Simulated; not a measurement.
A structure of InSe on InSe (facing Se atop Se, which symmetry holds and which is mostly a maximum against sliding) off equilibrium:

```yaml
crystal:
  lattice:
    - [4.02908, 0.00000, 0.00000]
    - [-2.01454, 3.48929, 0.00000]
    - [0.00000, 0.00000, 31.86000]
  atoms:
    - { symbol: Se, position: [0.66667, 0.33333, 0.28249] }
    - { symbol: In, position: [0.33333, 0.66667, 0.32266] }
    - { symbol: In, position: [0.33333, 0.66667, 0.41117] }
    - { symbol: Se, position: [0.66667, 0.33333, 0.45135] }
    - { symbol: Se, position: [0.66667, 0.33333, 0.54865] }
    - { symbol: In, position: [0.00000, 0.00000, 0.58883] }
    - { symbol: In, position: [0.00000, 0.00000, 0.67734] }
    - { symbol: Se, position: [0.66667, 0.33333, 0.71751] }
```

Method: PBE (plane waves to 420 eV, PAW). Scalar-relativistic, without spin–orbit coupling. Its k-point mesh 9×9×1, Fermi–Dirac width 0.01 eV. A dipole correction is on.

Question: What forces act on the atoms (eV/Å, in the order given)?

Answer: 
| atom | Fx | Fy | Fz |
|---|---|---|---|
| Se1 | 0.000 | 0.000 | -0.157 |
| In2 | 0.000 | 0.000 | 0.122 |
| In3 | 0.000 | 0.000 | -0.342 |
| Se4 | 0.000 | 0.000 | -0.402 |
| Se5 | 0.000 | 0.000 | 0.401 |
| In6 | 0.000 | 0.000 | 0.343 |
| In7 | 0.000 | 0.000 | -0.121 |
| Se8 | 0.000 | 0.000 | 0.157 |
